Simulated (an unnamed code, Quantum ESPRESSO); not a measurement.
**Code comparison for LuB2Ru3 (P1, 6 atoms in the cell)**

Self-consistent single point, at a second geometry (atoms moved at random). First geometry:

```xyz
6
Lattice="5.4388 0.0000 0.0000 -2.7194 4.7101 0.0000 0.0000 0.0000 3.0106" Properties=species:S:1:pos:R:3 pbc="T T T"
Lu     0.0000     0.0000     0.0000
B      2.7194     1.5700     0.0000
B      0.0000     3.1401     0.0000
Ru     2.7194     0.0000     1.5053
Ru     1.3597     2.3551     1.5053
Ru    -1.3597     2.3551     1.5053
```

Second geometry:
```
CELL_PARAMETERS angstrom
      5.43879     0.00000     0.00000
     -2.71940     4.71013     0.00000
      0.00000     0.00000     3.01059
ATOMIC_POSITIONS crystal
  Lu 0.99339 0.98858 0.02343
  B  0.67834 0.33806 0.00369
  B  0.32408 0.67333 0.01628
  Ru 0.50142 0.00229 0.49260
  Ru 0.50077 0.49598 0.49979
  Ru 0.00200 0.50176 0.46421
```

Shared settings, as the unnamed code writes them: kpoints.mp_grid.grid = 6 6 9; scf.occupations.method = gaussian; scf.occupations.width = 0.272 eV. Potentials and cutoffs stand in the table.

| code | model | ΔF from the first geometry (meV/atom) | pressure (GPa) | largest force (eV/Å) | cutoff |
|---|---|---|---|---|---|
| Quantum ESPRESSO | LDA (PZ), PSlibrary PAW (LDA) pseudopotentials | 30.4 | -8.54 | 1.524 | 60 Ry |
| unnamed code | LDA (PW92), PAW files made with PBE | 30.5 | -7.29 | 1.507 | default |

Size of the force on each atom (eV/Å): Sizes of forces hide their directions.

```csv
code,Lu1,B2,B3,Ru4,Ru5,Ru6
Quantum ESPRESSO,0.430,0.874,1.524,0.543,0.622,1.517
```

On the unnamed code's run: spin-orbit coupling is off. Spin polarisation is off.

The spread over the programs that give each value: ΔF from the first geometry within 0.1 meV/atom.

The unnamed code's pressure is given at a fixed set of plane waves, as the other plane-wave codes print theirs; with its correction for the finite basis it is -7.20 GPa. The same LDA comes in different parametrisations, which differ too slightly to explain the gap in pressure. The potentials differ more: Lu's 4f shell is in the valence in the unnamed code (25 valence electrons) and in the frozen core in Quantum ESPRESSO (11).

The starting cell comes from a database of computed structures (which also holds hypothetical and non-ambient phases and stackings), without a prior relaxation at this level. For this run, on top of that: atoms moved at random.

Keys are those of the unnamed code.
